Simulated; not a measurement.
# A computed series for ZnF2: response to strain

Base system: ZnF2 in the rutile structure (space group P4_2/mnm, No. 136; a = 4.717 Å, c = 3.129 Å). Axes: x, y, z lie along a, b, c of the conventional cell.

Strains are applied to the cell and any free atomic positions relax.

Computed with Kohn–Sham DFT with the PBEsol functional, run with PAW and 420 eV plane waves, scalar-relativistic without spin-orbit coupling.

```tsv
case	band gap	volume per atom	electron mass
base	3.45 eV	11.60 Å³	0.40 mₑ along c, 0.44 mₑ across (at Γ)
uniaxial strain ε_zz = +0.60 %	3.44 eV	11.67 Å³	0.40 mₑ along z, 0.44 mₑ across (at Γ)
uniaxial strain ε_zz = +1.20 %	3.42 eV	11.74 Å³	0.40 mₑ along z, 0.44 mₑ across (at Γ)
uniaxial strain ε_zz = +1.80 %	3.40 eV	11.81 Å³	0.40 mₑ along z, 0.44 mₑ across (at Γ)
uniaxial strain ε_zz = +2.40 %	3.38 eV	11.88 Å³	0.40 mₑ along z, 0.44 mₑ across (at Γ)
uniaxial strain ε_zz = +3.00 %	3.37 eV	11.95 Å³	0.40 mₑ along z, 0.43 mₑ across (at Γ)
```

Masses are band curvatures over ±0.01 Å⁻¹ around the edge. Stability against distortions was not tested.
